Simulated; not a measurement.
The reference is C in the diamond structure (space group Fd-3m, No. 227; a = 3.572 Å). Axes: x, y, z lie along the cube axes.

(Cell as relaxed with PBE.)

Levels (PAW, earlier PAW set): PBE (420 eV, scalar-relativistic without spin-orbit coupling); r2SCAN (500 eV, scalar-relativistic without spin-orbit coupling).

Each level relaxes its own structure.

```json
[
 {"base": "volume per atom", "PBE": "5.70 Å³", "r2SCAN": "5.64 Å³"},
 {"base": "lattice parameter a", "PBE": "3.572 Å", "r2SCAN": "3.560 Å"},
 {"base": "band gap", "PBE": "4.13 eV", "r2SCAN": "4.36 eV"}
]
```

Modification: biaxial strain −0.55 %, plane normal [111], relaxed out of plane (Cartesian); in-plane vectors clamped, the third vector and the atoms free.

```csv
quantity,PBE,r2SCAN
smallest direct gap,5.49 eV,___
"valley order (the lowest conduction-band minima on the path, energy above the VBM, named in the base's zone)","a point along [010], about 1.3 Å⁻¹ from Γ 4.15 eV; Γ 5.49 eV",___
mean in-plane stress (compression positive),+6.9 GPa,___
out-of-plane strain,+0.06 %,___
```

Problem. What does r2SCAN give?

Solution. 
- smallest direct gap, r2SCAN: 5.80 eV
- valley order (the lowest conduction-band minima on the path, energy above the VBM, named in the base's zone), r2SCAN: a point along [010], about 1.3 Å⁻¹ from Γ 4.38 eV; Γ 5.80 eV
- mean in-plane stress (compression positive), r2SCAN: +7.3 GPa
- out-of-plane strain, r2SCAN: +0.05 %

PBE's smallest direct gap lies 0.31 eV below r2SCAN's; both order the valleys alike; PBE's in-plane stress lies 0.31 GPa below r2SCAN's. Neither level is exact; r2SCAN is the comparison here, not a measurement.

Whether these cells are dynamically stable was not tested.
